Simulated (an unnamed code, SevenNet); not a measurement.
For ZnSnO3 (R-3, No. 148, 10 atoms in the cell; start mp-14628), the machine-learned potential SevenNet-l3i5 (trained on PBE and PBE+U data) gives:

```
Quantity               Result
-------------------  --------
lattice parameter a   5.375 Å
lattice parameter c  14.301 Å
```

**Question.** What does PBE-D3(BJ) (unnamed code, plane waves, PAW) give for the same quantities?

**Answer.** 
- lattice constant a: 5.342 Å (drops by 0.6 %)
- lattice parameter c: 14.118 Å (decreases by 1.3 %)

Changes are worked out from the printed values.

Unless a cell is named, each level is at its own relaxed cell (SevenNet-l3i5 11.93, PBE-D3(BJ) 11.63 Å³/atom).

Caveats: the relaxation could not lower the start's symmetry, so the cell can be a saddle point above a distorted one (SevenNet-l3i5, PBE-D3(BJ)). The unnamed code's density-functional and Hartree–Fock values are scalar-relativistic unless marked +SOC, with PAW data made under PBE.

A start named mp-… is a Materials Project structure, which need not be a measured phase.
